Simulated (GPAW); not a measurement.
**Short convergence ladders for CeO₂ (I4mm, 3 atoms in the cell)**

```yaml
crystal:
  lattice:
    - [0.00000, 2.69148, 2.69148]
    - [2.69148, 0.00000, 2.69148]
    - [2.69148, 2.69148, 0.00000]
  atoms:
    - { symbol: Ce, position: [0.00929, 0.00929, 0.99071] }
    - { symbol: O, position: [0.25000, 0.25000, 0.25000] }
    - { symbol: O, position: [0.75000, 0.75000, 0.75000] }
```

Base method: PBE, GPAW PAW datasets PBE (gpaw-data 1.0.1) (plane waves; GPAW).

Base settings: mode = pw; ecut = 900 eV; xc = PBE; kpts = 4 4 4; mesh shift (steps) = 0 0 0; occupations.name = fermi-dirac; occupations.width = 0.01 eV; nbands = -6; convergence.density = 1e-05 e/electron; convergence.energy = 1e-05 eV/electron.

The count of work is k-points × plane waves × bands × iterations; it is no time. Core times come from one kind of shared machine, to one figure; runs under 30 s give none.

**The k-point mesh**

The second cell is the first with its lattice scaled by 0.98.

Only quantities that move along the ladder and can be compared are tabulated.

```tsv
kpts	free energy less the last step's (meV/atom)	energy of the compressed cell less the first (meV/atom)	largest difference of a force vector from the last step's (eV/Å)	gap on the mesh (eV)	count of work / last	core time / last (rough)
2 2 2	75.34	97.73	0.024	2.666	0.038	0.09
3 3 3	1.75	79.76	0.006	2.172	0.054	0.1
4 4 4	0.09	79.98	0.000	1.999	0.13	0.2
5 5 5	-0.01	79.92	0.000	2.138	0.16	0.2
7 7 7	0.00	79.92	0.000	2.009	0.42	0.4
8 8 8	0.00	79.93	0.000	1.999	0.61	0.6
10 10 10	0.00	79.92	0.000	2.020	1.0	1
```

Coarsest kpts that holds the free energy within 2 meV/atom of the last step, with all finer ones: 3 3 3, at 0.054 of the last step's count of work and about 0.1 of the last step's time; the step before is off by 75 meV/atom.

Coarsest kpts that holds the energy of the compressed cell less the first within 1 meV/atom of the last step, with all finer ones: 3 3 3, at 0.054 of the last step's count of work and about 0.1 of the last step's time; the step before is off by 18 meV/atom.

The energy difference between the two cells stays within 1 meV/atom of the last step's from 3 3 3 on, the total only from 4 4 4 on: much of the error is common to both cells and cancels.

The gap on the mesh jumps up and down from mesh to mesh; it is no smooth measure of convergence.

**The width of Fermi-Dirac smearing**

The mesh stays at the base's, so the ladder's end is converged at best in this setting alone.

Only quantities that move along the ladder and can be compared are tabulated.

```csv
occupations.width,free energy less the last step's (meV/atom),largest difference of a force vector from the last step's (eV/Å),gap on the mesh (eV),core time / last (rough)
1 eV,-738.33,0.135,3.840,0.9
0.5 eV,-109.10,0.049,2.527,0.8
0.2 eV,-1.23,0.002,2.016,0.8
0.1 eV,0.00,0.000,1.999,0.5
0.02 eV,0.00,0.000,1.999,1
```

Widest occupations.width that holds the free energy within 1 meV/atom of the last step, with all finer ones: 0.1 eV; the step before is off by 1.2 meV/atom.

Widest occupations.width that holds the forces within 0.01 eV/Å of the last step, with all finer ones: 0.2 eV; the step before is off by 0.049 eV/Å.

Widest occupations.width that holds the gap on the mesh within 0.02 eV of the last step, with all finer ones: 0.2 eV; the step before is off by 0.53 eV.

On the base run: the starting cell has typed, rounded lattice constants, without a prior relaxation at this level. Its lattice was rescaled by up to half a per cent. One atom was moved a little off its site on purpose. Spin-orbit coupling is off. The f electrons are in the valence without U or exact exchange, which can misplace them near the Fermi level. Spin-orbit terms, which matter for f shells, are left out.
